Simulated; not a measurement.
Consider this model of molten selenium (Se84). The frame is taken from the liquid, at a set temperature of 800 K (mean kinetic temperature of the stretch 788 K), run with the CHGNet potential and a short-range wall. The volume is set by the preparation, not predicted. It is a model cell: composition and starting density were chosen by hand, and all elements were melted together. Levels lie close to the Fermi energy in this frame, and no moments were tried. The stretch lasted under a few ps.

```xyz
84
Lattice="13.8357 0.0000 0.0000 0.0000 13.8357 0.0000 0.0000 0.0000 13.8357" Properties=species:S:1:pos:R:3 pbc="T T T"
Se     1.9326     8.8841     5.6857
Se    10.7830     2.9213     9.2178
Se    12.2581     7.7877     3.8066
Se     1.5902     0.4460    12.7359
Se     4.5472     7.4436    10.8432
Se     3.1991     3.3818     5.8863
Se     3.1726     8.1821     3.9115
Se     9.6831     0.8921     7.2822
Se    11.2981     8.5203     1.7875
Se    11.8700    11.9872     7.1395
Se     4.2374    13.6738     0.6697
Se     9.3968     0.1460     2.5569
Se    12.4889     4.9962     1.1460
Se     0.9247    13.3730     5.1367
Se    12.5514     3.4833    12.7107
Se     3.0060     8.3819     8.5019
Se     0.0907     9.4377     3.5183
Se    13.6554     9.3256    10.3538
Se     9.3373     7.4822     7.3642
Se    13.0362    12.7483     3.6190
Se    10.7516    11.8348    13.6824
Se     7.9639     8.3989     8.8452
Se     5.2283     6.0637    13.4201
Se     2.9374     5.6426    11.1888
Se     2.3090     2.6660    11.7588
Se    10.9077     2.8656     2.9815
Se     2.4863     5.6518     8.1224
Se     3.4792     0.6843     7.4410
Se     7.0650     7.7019     5.2946
Se     0.4901     5.7379     3.4209
Se     6.4660     9.9841    11.8411
Se    10.4915     5.7120    13.7665
Se     2.1020     9.4771     0.9244
Se     5.0620     5.2305     3.2307
Se     8.9973     4.5121     2.6693
Se    12.6568    13.0583    13.0335
Se     6.7753     9.4806     6.8079
Se    11.9260     5.4909     7.9129
Se    12.1783    12.9041     9.9976
Se     9.5663     2.7336     1.0179
Se     6.1342     7.8054     0.5967
Se     6.6387    13.1282     1.6505
Se     1.2877     2.2596     0.1924
Se     9.4853    10.5003     7.6966
Se     3.8492     0.0289     4.7887
Se     5.3738     3.3535    10.7151
Se    12.0518    11.0501    11.7330
Se    10.7988     0.1454     5.2935
Se    13.0928     6.1159     6.1631
Se     2.7820     9.3900    12.2616
Se     8.9997     2.4947     5.7293
Se     7.7932     8.1424    12.7615
Se     2.8169     2.8375     3.5974
Se     5.7387     7.2073     7.0740
Se     6.5228     6.2007    11.3316
Se     4.7193     3.0892     2.1558
Se     0.9527     5.4845     9.8814
Se     4.9599    11.1545    13.1901
Se    11.6536     8.2356     9.6613
Se     0.3197     4.9340    13.2790
Se     3.6781    12.2664     6.7176
Se    13.3262     2.2883     5.6391
Se     5.8196     1.0772     6.9484
Se     0.4109     7.5718     1.8148
Se     9.9472    12.2050    10.6476
Se     6.8660    10.4827     1.8585
Se     8.6005     8.9789     3.0535
Se     9.0574     3.7146    10.3166
Se     5.2827     1.2889    13.2633
Se     6.6544    12.7113     7.0585
Se     0.3327     3.8051     7.5263
Se     7.1756    13.5418    13.1510
Se     9.5454     1.5865    11.4444
Se     8.3953    13.4503     4.7587
Se    13.1050     0.8388     7.4662
Se     1.6502    11.1724    12.9946
Se     5.4848     3.7237     5.0953
Se     2.4694    10.9348     4.6658
Se     1.9468    10.4829     8.8864
Se    11.4491     9.5344     7.0455
Se    11.8919     6.5184    11.1631
Se     6.8803     1.9550    10.0181
Se     0.7438     0.5351     2.5950
Se     8.7016     7.1430     1.6876
```

All values below come from PBE-D3(BJ), scalar-relativistic without spin-orbit coupling, PAW (unnamed code default set, large-core Se) (plane waves to 420 eV). Sampling: the zone centre alone; Fermi-Dirac width 0.1 eV; no spin polarisation. One k-point is coarse where levels lie close to the Fermi energy, as here: forces can move by some tenths of an eV/Å on a denser mesh.

Task: What static pressure (without the ions' kinetic part) does the frame have on this sampling and cutoff?

Result: 1.43 GPa

Task: Which atoms bear the largest forces, and how large is the r.m.s. force component?

Result: Se11 (2.87 eV/Å along [-0.65, -0.45, 0.61]), Se23 (2.81 eV/Å along [-0.52, -0.81, 0.28]), Se60 (2.52 eV/Å along [0.68, 0.74, 0.04]), Se3 (2.52 eV/Å along [-0.82, 0.09, 0.56]), Se54 (2.51 eV/Å along [-0.77, -0.42, 0.48]), Se69 (2.50 eV/Å along [0.46, 0.61, -0.64]), Se19 (2.41 eV/Å along [0.56, -0.83, -0.09]), Se15 (2.38 eV/Å along [-0.64, -0.61, -0.47]). The r.m.s. component is 0.79 eV/Å.
